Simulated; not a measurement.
Start of a relaxation of (CdTe)7/(HgSe)7 zinc blende (110) superlattice on CdTe:

```xyz
28
Lattice="4.6798 0.0000 0.0000 0.0000 6.6163 0.0000 0.0000 0.0000 31.3284" Properties=species:S:1:pos:R:3 pbc="T T T"
Cd     0.0000     0.0000     0.0000
Te     2.3399     1.6541     0.0000
Cd     2.3399     3.3081     2.3399
Te     0.0000     4.9622     2.3399
Cd     0.0000     0.0000     4.6798
Te     2.3399     1.6541     4.6798
Cd     2.3399     3.3081     7.0197
Te     0.0000     4.9622     7.0197
Cd     0.0000     0.0000     9.3596
Te     2.3399     1.6541     9.3596
Cd     2.3399     3.3081    11.6994
Te     0.0000     4.9622    11.6994
Cd     0.0000     0.0000    14.0393
Te     2.3399     1.6541    14.0393
Hg     2.3399     3.3081    16.2771
Se     0.0000     4.9622    16.2771
Hg     0.0000     0.0000    18.4127
Se     2.3399     1.6541    18.4127
Hg     2.3399     3.3081    20.5483
Se     0.0000     4.9622    20.5483
Hg     0.0000     0.0000    22.6838
Se     2.3399     1.6541    22.6838
Hg     2.3399     3.3081    24.8194
Se     0.0000     4.9622    24.8194
Hg     0.0000     0.0000    26.9550
Se     2.3399     1.6541    26.9550
Hg     2.3399     3.3081    29.0906
Se     0.0000     4.9622    29.0906
```

These are PBE (plane waves to 420 eV, PAW) values and carry that method's errors. No spin–orbit coupling. Its k-point mesh 7×5×1, Fermi–Dirac width 0.01 eV.

Held fixed: cell quantities a, b, angles; free forces relaxed under 0.02 eV/Å.

Question: What does it relax into, and how much energy is released?

Answer: The energy falls by 0.145 eV, and the end has space group Pmm2, which the start had and the run cannot lower.

```xyz
28
Lattice="4.6798 0.0000 0.0000 0.0000 6.6163 0.0000 0.0000 0.0000 31.1479" Properties=species:S:1:pos:R:3 pbc="T T T"
Cd     0.0000    -0.0894    -0.0964
Te     2.3399     1.5898    -0.0273
Cd     2.3399     3.2396     2.3128
Te     0.0000     4.9003     2.2825
Cd     0.0000    -0.0709     4.6287
Te     2.3399     1.5841     4.6468
Cd     2.3399     3.2456     6.9792
Te     0.0000     4.8990     6.9792
Cd     0.0000    -0.0709     9.3298
Te     2.3399     1.5841     9.3116
Cd     2.3399     3.2396    11.6456
Te     0.0000     4.9003    11.6759
Cd     0.0000    -0.0894    14.0549
Te     2.3399     1.5898    13.9857
Hg     2.3399     3.4145    16.2178
Se     0.0000     4.9431    16.2331
Hg     0.0000     0.1393    18.3222
Se     2.3399     1.6725    18.3401
Hg     2.3399     3.4475    20.4499
Se     0.0000     4.9894    20.4351
Hg     0.0000     0.1294    22.5532
Se     2.3399     1.6774    22.5532
Hg     2.3399     3.4475    24.6564
Se     0.0000     4.9894    24.6712
Hg     0.0000     0.1393    26.7841
Se     2.3399     1.6725    26.7662
Hg     2.3399     3.4145    28.8885
Se     0.0000     4.9431    28.8732
```
